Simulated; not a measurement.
Effect of biaxial strain +1.87 %, plane normal [001], relaxed out of plane on TiN

Consider TiN in the rock salt structure (space group Fm-3m, No. 225; a = 4.248 Å; relaxed with 0.1 eV smearing). Axes: x, y, z lie along the cube axes.

Perturbation: biaxial strain +1.87 %, plane normal [001], relaxed out of plane (Cartesian); in-plane vectors clamped, the third vector and the atoms free.

Computed with plane-wave PAW DFT at the PBE level (unnamed code 420 eV), scalar-relativistic without spin-orbit coupling. k-mesh 23×23×23 (Γ-centred); smearing 0.1 eV (Fermi–Dirac).

```csv
quantity,base,changed,shift
volume per atom,9.58 Å³,9.86 Å³,+0.28 Å³
space group,Fm-3m (No. 225),I4/mmm (No. 139),–
shortest interatomic distance,2.124 Å,2.107 Å,-0.017 Å
energy relative to the base (free energy F),0 meV/atom,+13 meV/atom,+13 meV/atom
"pressure (mean of the normal stresses, compression positive)",0.0 GPa,-7.1 GPa,-7.1 GPa
band gap,zero,zero,–
out-of-plane strain,–,-0.79 %,–
ratio −ε⊥/ε∥,–,0.42,–
mean in-plane stress (compression positive),–,-10.7 GPa,–
```

No phonon test of stability was made. The base started in Pnma and relaxed to Fm-3m at this level. All final runs are without spin polarisation. An odd electron count without spin: TiN.
